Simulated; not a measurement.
# LiAlO2 (R-3m, No. 166, 4 atoms in the cell; start mp-8001; a measured phase of this formula has another space group)

All values below come from PBE-D4 (PAW).

Numerical settings: plane-wave cutoff 500 eV, 16×16×16 k mesh, gaussian smearing 0.02 eV, scalar-relativistic PAW data made under PBE.

Cell (relaxed at this level):

```yaml
crystal:
  lattice:
    - [1.40327, 0.81018, 4.72009]
    - [-1.40327, 0.81018, 4.72009]
    - [0.00000, -1.62036, 4.72009]
  atoms:
    - { symbol: Li, position: [0.00000, 0.00000, 0.00000] }
    - { symbol: Al, position: [0.50000, 0.50000, 0.50000] }
    - { symbol: O, position: [0.23928, 0.23928, 0.23928] }
    - { symbol: O, position: [0.76072, 0.76072, 0.76072] }
```

| Quantity | Value |
|---|---|
| band gap | 6.43 eV (on the SCF k mesh) |

Note: the relaxation could not lower the start's symmetry, so the cell can be a saddle point above a distorted one.

A start named mp-… is a Materials Project structure, which need not be a measured phase.

The program is a first-principles code.
